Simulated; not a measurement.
The parent structure is HfO2 in the fluorite structure (space group Fm-3m, No. 225; a = 5.098 Å). Axes: x, y, z lie along the cube axes.

All numbers come from an electronic-structure code, PBE, PAW, cutoff 420 eV, spin-orbit coupling left out.

For the base:

| Property | Value |
|---|---|
| Band gap | 3.75 eV |

It is then changed as follows: the cell is compressed by 1.00 % along z with no lateral relaxation, atoms relaxed at fixed cell.

Q: How does this affect the energy relative to the base?

A: The energy grows by 1.9 meV/atom.

Q: What happens to the stress?

A: The stress (xx, yy, zz, yz, xz, xy; compression positive) amounts to (1.01, 1.01, 5.58, 0.00, 0.00, 0.00) GPa.

Q: Estimate the effect on the band gap.

A: The band gap falls by 0.05 eV (3.75 eV → 3.70 eV).

Q: Predict the new hole mass.

A: The hole mass comes out as 0.29 mₑ along k, 3.0 mₑ across (at X).

With Hf present, leaving out spin-orbit coupling can change the band edges. The cells carry an imposed strain or load. Masses are band curvatures over ±0.01 Å⁻¹ around the edge. Along k means along the line from Γ to the band edge. Whether these cells are dynamically stable was not tested. This is not the structure that HfO2 has at room temperature and ambient pressure.
